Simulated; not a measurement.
# Zr, response to strain

The reference is Zr in the hcp (Mg type) structure (space group P6_3/mmc, No. 194; relaxed with 0.1 eV smearing).

```
CELL_PARAMETERS angstrom
      3.23041     0.00000     0.00000
     -1.61520     2.79762     0.00000
      0.00000     0.00000     5.17879
ATOMIC_POSITIONS crystal
  Zr 0.66667 0.33333 0.75000
  Zr 0.33333 0.66667 0.25000
```

Cartesian axes are those of the cell as printed.

Strains are applied to the cell. The atoms keep the fractional positions of the base, except at ε_xz = +2.00 %, where they were relaxed; the shortest distance there is therefore off the trend of the other rows.

Calculations: PBE, PAW, 420 eV (no spin-orbit coupling).

Notes on the quantities. energy relative to the base: free energy F.

| change | energy relative to the base | shortest interatomic distance |
|---|---|---|
| base | 0 meV/atom | 3.191 Å |
| tensor shear ε_xz = +1.14 % | ___ | 3.161 Å |
| tensor shear ε_xz = +0.86 % | +0.5 meV/atom | 3.169 Å |
| tensor shear ε_xz = +0.29 % | +0.1 meV/atom | 3.184 Å |
| tensor shear ε_xz = +0.57 % | +0.2 meV/atom | 3.176 Å |
| tensor shear ε_xz = +1.43 % | +1.5 meV/atom | 3.154 Å |
| tensor shear ε_xz = +2.00 % | ___ | 3.141 Å |
| tensor shear ε_xz = +1.71 % | ___ | 3.146 Å |

Question: Complete the table.

Answer: 
- tensor shear ε_xz = +1.14 %, energy relative to the base: +1.0 meV/atom
- tensor shear ε_xz = +2.00 %, energy relative to the base: +2.9 meV/atom
- tensor shear ε_xz = +1.71 %, energy relative to the base: +2.2 meV/atom

Whether these cells are dynamically stable was not tested. All final runs are without spin polarisation.
